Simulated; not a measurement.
Sn on the 1x1 (111) surface of fcc Pd, one in a 3x3 cell, started at the site 'top Pd'

Method: PBE (plane waves to 420 eV, PAW).

Slab: 37 atoms, 6.8 Å thick at the start under the adsorbate (thin: gaps and levels are the slab's own); k 4x4x1, smearing 0.1 eV, dipole-corrected; 18 atoms held, the rest relaxed; symmetry of the start imposed; spin-polarised, no spin-orbit, no U, no dispersion correction. The starting moment vanished. At the end it is bonded to Pd. In PBE this state lies 0.86 eV over the lowest of the starts that converged ('hollow Pd-Pd-Pd over Pd at depth 2.3 Å').

```json
{
 "adsorption_energy_against_an_atom_of_beta_tin": "-18.6 kcal/mol",
 "work_function_of_the_top_face": "4.48 eV",
 "change_of_the_work_function": "-0.75 eV",
 "change_of_the_step_from_the_bottom_to_the_top_vacuum_level_against_the_clean_slab": "-0.74 eV",
 "energy_released_by_relaxation": "1.01 eV",
 "height of the binding atom over the mean of the host atoms within 0.3 Å of the top one": "3.926 bohr",
 "magnetic_moment_of_the_cell": "0.00 μB",
 "nearest_host_atoms_of_the_binding_atom": "Pd at 2.43 Å, Pd at 3.46 Å, Pd at 3.46 Å",
 "largest_move_of_a_host_atom": "0.28 Å",
 "cost": "about 80 core-minutes (a rough figure)"
}
```

A negative adsorption energy means that the adsorbate is more stable on the surface than in its reference.
